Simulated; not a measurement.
# ZrTeSe (P4/nmm, No. 129, 6 atoms in the cell; start mp-1120787): properties by level of theory

```
level (code)     lattice constant a (Å)  lattice parameter c (Å)  bulk modulus (GPa)  cohesive energy (eV/atom)  band gap (eV)
---------------  ----------------------  -----------------------  ------------------  -------------------------  -------------
LDA                      4.280               (withheld)                64.8                 (withheld)           0.00
PBE                      4.600               (withheld)                57.3                 (withheld)           0.14
PBEsol              (withheld)                    7.526          (withheld)                 (withheld)           0.00
r²SCAN                   4.607                    7.211                58.8                 (withheld)           0.46
```

Q: What belongs in the gaps?

A: 
- LDA, lattice parameter c (Å): 7.493
- LDA, cohesive energy (eV/atom): 5.46
- PBE, lattice parameter c (Å): 7.247
- PBE, cohesive energy (eV/atom): 4.42
- PBEsol, lattice constant a (Å): 4.319
- PBEsol, bulk modulus (GPa): 63.5
- PBEsol, cohesive energy (eV/atom): 4.92
- r²SCAN, cohesive energy (eV/atom): 4.33

Computed values are for a static lattice. Levels without +SOC have no spin–orbit coupling; where heavier elements are present it shifts gaps, mostly down, and can invert bands. A gap of zero means that the bands touch or overlap; how far they overlap is not shown.  Band gaps of LDA and PBEsol are at the PBEsol cell, those of PBE and r²SCAN at each level's own equilibrium cell. PBE and r²SCAN relax to a clearly longer a and shorter c than LDA and PBEsol, so the gaps differ by cell shape as well as by functional. Cutoffs differ between the levels. The program's density-functional and Hartree–Fock values are scalar-relativistic unless marked +SOC, with PAW data made under PBE.

Caveats: the bulk modulus is −V dP/dV from two relaxed cells at ±2 % in volume (LDA, PBE, PBEsol, r²SCAN); the relaxation could not lower the start's symmetry, so the cell can be a saddle point above a distorted one (LDA, PBE, PBEsol, r²SCAN). The program's density-functional and Hartree–Fock values are scalar-relativistic unless marked +SOC, with PAW data made under PBE.

Free atoms are spin-polarised, in the lowest state found; at levels without +SOC their spin–orbit coupling is left out.

Static lattice: no zero-point or thermal effects.

A start named mp-… is a Materials Project structure, which need not be a measured phase.
